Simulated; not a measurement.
A computed series for CsPbCl3: pressure series

The parent structure is CsPbCl$_{3}$ in the cubic perovskite structure (space group Pm-3m, No. 221).

```yaml
crystal:
  lattice:
    - [5.73561, 0.00000, 0.00000]
    - [0.00000, 5.73561, 0.00000]
    - [0.00000, 0.00000, 5.73561]
  atoms:
    - { symbol: Cs, position: [0.00000, 0.00000, 0.00000] }
    - { symbol: Pb, position: [0.50000, 0.50000, 0.50000] }
    - { symbol: Cl, position: [0.50000, 0.00000, 0.50000] }
    - { symbol: Cl, position: [0.00000, 0.50000, 0.50000] }
    - { symbol: Cl, position: [0.50000, 0.50000, 0.00000] }
```

Cell and atoms are relaxed at each pressure.

The values are results of DFT with PBE, PAW potentials and a 420 eV plane-wave cutoff, spin-orbit coupling left out, not measurements.

```tsv
pressure (GPa)	band gap (eV)
-2	2.55
-1	2.38
0	2.21
0.3	?
0.7	2.10
1.5	1.97
5	1.48
7.5	1.16
10	0.87
```

Question: Fit E_g = E₀ + αP + βP² to the rows shown and predict the withheld row.

Answer: Least squares on the printed values gives E₀ = 2.21 eV, α = -161 meV/GPa, β = 2.7 meV/GPa² (largest residual 0.01 eV); this predicts 2.16 eV, and the run gives 2.16 eV, in agreement.

With Pb present, leaving out spin-orbit coupling can change the band edges. Load acts through the strain it causes; cell and atoms are relaxed under it. No phonon test of stability was made. No other phases were tried under pressure. Many cubic perovskites are stable only at high temperature; tilts and polar distortions were not tested. This is not the structure that CsPbCl3 has at room temperature and ambient pressure.
